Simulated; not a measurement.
**(Sr,Ba)TiO3: Ba₃SrTi₄O₁₂**

A 20-atom cell of (Sr,Ba)TiO3 started in the perovskite structure, site fractions Sr 0.250, Ba 0.750, short-range order -0.33 in the first shell of the mixed sites (0 is random, a negative value favours unlike neighbours), space group P1 at the end.

Calculation: PBE (plane waves to 420 eV, PAW). Spin–orbit coupling is left out; the runs are not spin-polarised; PBE gaps are too small against experiment. Its k-point mesh 4×4×3, Fermi–Dirac width 0.01 eV.

| Quantity | Value |
|---|---|
| volume per atom | 13.11 Å³ |
| Ba–O bonds | 2.861 Å on average, from 2.759 to 2.987 (36) |
| Ba–Ti bonds | 3.497 Å on average, from 3.407 to 3.610 (24) |
| O–Ti bonds | 2.023 Å on average, from 1.859 to 2.213 (24) |
| O–Sr bonds | 2.834 Å on average, from 2.679 to 3.052 (12) |
| check of the structure type | not passed: over a tenth of the atoms count other neighbours than the ideal type within 1.2 times their shortest bond (scaled by covalent radii), so no mixing enthalpy is given. The perovskite network is nevertheless kept: each Ti still has six O neighbours but sits off-centre among them, a polar distortion that changes such counts |
| PBE gap over the mesh and listed points off it | 2.46 eV |

```
CELL_PARAMETERS angstrom
      4.03550     4.06408     0.01832
     -4.01465     4.04364     0.00170
      0.01659     0.01957     8.03206
ATOMIC_POSITIONS crystal
  Ba 0.00757 0.99955 0.00225
  Ba 0.00729 0.99946 0.50240
  Sr 0.51827 0.50126 0.00547
  Ba 0.50873 0.49968 0.50242
  Ti 0.52078 0.00062 0.25566
  Ti 0.52018 0.00059 0.76127
  Ti 0.02314 0.50028 0.25534
  Ti 0.02201 0.50031 0.76075
  O  0.49102 0.99725 0.99306
  O  0.49243 0.99848 0.49050
  O  0.98585 0.49824 0.99293
  O  0.99277 0.49834 0.49055
  O  0.24008 0.74069 0.24158
  O  0.23866 0.74142 0.74916
  O  0.73428 0.24548 0.24093
  O  0.73474 0.24482 0.74990
  O  0.23982 0.25323 0.24143
  O  0.23850 0.25241 0.74839
  O  0.73586 0.75026 0.24083
  O  0.73625 0.75074 0.74902
```
